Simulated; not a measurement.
Step by step: energy of the reaction between neutral defects in AlN (wurtzite, P6₃mc)

This concerns the energy of the reaction between neutral defects in AlN (wurtzite, P6₃mc). Reaction: cell B + Al (fcc) → cell A. A negative value means that the right-hand side lies lower.

A: a supercell of 72 sites of AlN (wurtzite, P6₃mc) with Si off the lattice sites (3 N at 1.98 Å and 6 Al at 2.24–2.44 Å); spin state with PBE: run without spin.

B: a supercell of 72 sites of AlN (wurtzite, P6₃mc) with Si on an Al site (4 N at 1.80 Å); an odd number of electrons; spin state with PBE: no moments.

Setting: static, neutral cells (PAW) whose structures rest at the PBE level. The program runs with its default PAW set. Other levels take these structures. The lattices are those relaxed with PBE, so at other levels the solids can be strained, which adds to the spread. Larger cells are relaxed from a start prepared with the learned potential CHGNet, on a coarser mesh till forces fall under 0.03 eV/Å, which some starts already meet. A dispersion term (D3(BJ), or D4 for r2SCAN) was computed beside these levels and is taken off wherever the name lacks it. Cell A has symmetry P3m1 within 0.02 Å and got no random move, so less symmetric positions, which may lie lower, weren't tried.

Total energies of the cells in eV, at zero smearing width. They compare only within one column; the weights balance every element.

| cell | atoms | weight | r2SCAN | r2SCAN+D4 |
|---|---|---|---|---|
| A: AlN:Si_i | 73 | +1 | -34053.35751 | -34061.78406 |
| B: AlN:Si_Al | 72 | −1 | -33520.15102 | -33528.30062 |
| Al (fcc) | 1 | −1 | -540.40590 | -540.52430 |

r2SCAN: (-34053.35751) − (-33520.15102) − (-540.40590) = 7.199 eV.

r2SCAN+D4: (-34061.78406) − (-33528.30062) − (-540.52430) = 7.041 eV.

What follows from the r2SCAN value: Per mole of the reaction as written, 7.199 eV × 96.485 = 694.6 kJ.
